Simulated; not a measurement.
Electronic density of states of amorphous C$_{96}$, density 1.89 g/cm³, on a 2×2×2 Γ-centred mesh with a Gaussian width of 0.1 eV; energies count from the Fermi level. Cell and mesh are small, so fine structure isn't converged. Method: PBE, scalar-relativistic without spin-orbit coupling (plane waves to 420 eV, PAW). Sampling: a 2×2×2 Γ-centred mesh; Fermi-Dirac width 0.01 eV; collinear spin, started from moments on atoms (the moments died out). The levels at the Fermi energy are partly filled. A closed spacing in one fast-quenched cell at PBE doesn't show the material to be a metal.

The cell was made by melting and quenching with the CHGNet potential and then relaxed with DFT. The hot cell started wider than the set density and was brought back towards it in steps. It is the lowest in DFT energy of 2 quenches. It is a model cell: composition and starting density were chosen by hand, and all elements were melted together. No dispersion term was used. A short ab initio anneal came between quench and relaxation. Its density started from a set value of 1.89 and ended at 1.89 g/cm³. The quench (nominally 410 K/ps over its main leg) was far faster than any real one, so the model tends to hold more defects than a real film. Values belong to this one cell and scatter from quench to quench. The volume was held where the preparation left it and the shape relaxed, at a PBE pressure of -3.9 GPa (tension). Stress components on the final sampling reach 3.9 GPa. On a 2×2×2 Γ-centred mesh force components of up to 0.22 eV/Å stay, since the relaxation ran on one k-point at (1/4, 1/4, 1/4).

```
E - EF (eV)  states/(eV atom)
-----------  ----------------
-12.00                   0.20
-11.90                   0.17
-11.80                   0.14
-11.70                   0.14
-11.60                   0.15
-11.50                   0.15
-11.40                   0.15
-11.30                   0.17
-11.20                   0.15
-11.10                   0.12
-11.00                   0.15
-10.90                   0.19
-10.80                   0.20
-10.70                   0.21
-10.60                   0.19
-10.50                   0.18
-10.40                   0.17
-10.30                   0.16
-10.20                   0.19
-10.10                   0.21
-10.00                   0.18
-9.90                    0.20
-9.80                    0.21
-9.70                    0.20
-9.60                    0.17
-9.50                    0.16
-9.40                    0.16
-9.30                    0.18
-9.20                    0.22
-9.10                    0.21
-9.00                    0.19
-8.90                    0.18
-8.80                    0.23
-8.70                    0.25
-8.60                    0.24
-8.50                    0.24
-8.40                    0.24
-8.30                    0.24
-8.20                    0.27
-8.10                    0.26
-8.00                    0.28
-7.90                    0.31
-7.80                    0.30
-7.70                    0.28
-7.60                    0.30
-7.50                    0.30
-7.40                    0.26
-7.30                    0.28
-7.20                    0.30
-7.10                    0.28
-7.00                    0.33
-6.90                    0.36
-6.80                    0.32
-6.70                    0.33
-6.60                    0.38
-6.50                    0.37
-6.40                    0.38
-6.30                    0.38
-6.20                    0.38
-6.10                    0.38
-6.00                    0.39
-5.90                    0.40
-5.80                    0.39
-5.70                    0.38
-5.60                    0.34
-5.50                    0.34
-5.40                    0.36
-5.30                    0.37
-5.20                    0.38
-5.10                    0.38
-5.00                    0.36
-4.90                    0.30
-4.80                    0.28
-4.70                    0.27
-4.60                    0.29
-4.50                    0.32
-4.40                    0.34
-4.30                    0.29
-4.20                    0.24
-4.10                    0.29
-4.00                    0.31
-3.90                    0.26
-3.80                    0.24
-3.70                    0.19
-3.60                    0.16
-3.50                    0.17
-3.40                    0.19
-3.30                    0.20
-3.20                    0.21
-3.10                    0.20
-3.00                    0.22
-2.90                    0.21
-2.80                    0.18
-2.70                    0.16
-2.60                    0.19
-2.50                    0.21
-2.40                    0.17
-2.30                    0.17
-2.20                    0.21
-2.10                    0.25
-2.00                    0.22
-1.90                    0.20
-1.80                    0.20
-1.70                    0.18
-1.60                    0.19
-1.50                    0.20
-1.40                    0.19
-1.30                    0.17
-1.20                    0.17
-1.10                    0.14
-1.00                    0.16
-0.90                    0.17
-0.80                    0.17
-0.70                    0.17
-0.60                    0.22
-0.50                    0.20
-0.40                    0.18
-0.30                    0.15
-0.20                    0.10
-0.10                    0.11
0.00                     0.13
0.10                     0.13
0.20                     0.10
0.30                     0.08
0.40                     0.10
0.50                     0.18
0.60                     0.21
0.70                     0.17
0.80                     0.15
0.90                     0.16
1.00                     0.20
1.10                     0.18
1.20                     0.17
1.30                     0.17
1.40                     0.14
1.50                     0.12
1.60                     0.13
1.70                     0.13
1.80                     0.13
1.90                     0.16
2.00                     0.16
2.10                     0.16
2.20                     0.15
2.30                     0.17
2.40                     0.19
2.50                     0.19
2.60                     0.18
2.70                     0.18
2.80                     0.18
2.90                     0.18
3.00                     0.18
3.10                     0.18
3.20                     0.17
3.30                     0.17
3.40                     0.16
3.50                     0.16
3.60                     0.16
3.70                     0.18
3.80                     0.19
3.90                     0.19
4.00                     0.16
```
